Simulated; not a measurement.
# What biaxial strain −2.68 %, plane normal [001], relaxed out of plane does to Mn2B

Consider Mn2B (space group I4/mcm, No. 140; a = 5.0106 Å, c = 4.0625 Å; non-magnetic). Axes: x, y, z lie along a, b, c of the conventional cell.

Modification: biaxial strain −2.68 %, plane normal [001], relaxed out of plane (Cartesian); in-plane vectors clamped, the third vector and the atoms free.

Method: PBEsol, spin-orbit coupling left out. k-mesh 15×15×15 (Γ-centred); smearing 0.05 eV (Fermi–Dirac).

| quantity | base | changed | shift |
|---|---|---|---|
| volume per atom | 8.50 Å³ | 8.28 Å³ | -0.22 Å³ |
| space group | I4/mcm (No. 140) | I4/mcm (No. 140) | – |
| shortest interatomic distance | 2.031 Å | 2.089 Å | +0.058 Å |
| energy relative to the base (free energy F) | 0 meV/atom | +23 meV/atom | +23 meV/atom |
| pressure (mean of the normal stresses, compression positive) | 0.0 GPa | 10.8 GPa | +10.8 GPa |
| band gap | zero | zero | – |
| out-of-plane strain (rough) | – | +2.84 % | – |
| mean in-plane stress (compression positive) (rough) | – | +16.1 GPa | – |

Final structure (turned so that z lies along the plane normal):

```yaml
crystal:
  lattice:
    - [4.87629, 0.00000, 0.00000]
    - [0.00000, 4.87629, 0.00000]
    - [2.43814, -2.43814, 2.08895]
  atoms:
    - { symbol: Mn, position: [0.66195, 0.83805, 0.00000] }
    - { symbol: Mn, position: [0.33805, 0.16195, 0.00000] }
    - { symbol: Mn, position: [0.83805, 0.33805, 0.00000] }
    - { symbol: Mn, position: [0.16195, 0.66195, 0.00000] }
    - { symbol: B, position: [0.75000, 0.25000, 0.50000] }
    - { symbol: B, position: [0.25000, 0.75000, 0.50000] }
```

Without a gap, meshes like the base's 15×15×15 leave anisotropic stresses uncertain by several tenths of a GPa, and small strain energies with them. Stability against distortions was not tested. Seeded moments were not kept for the base. The final runs are not spin-polarised.
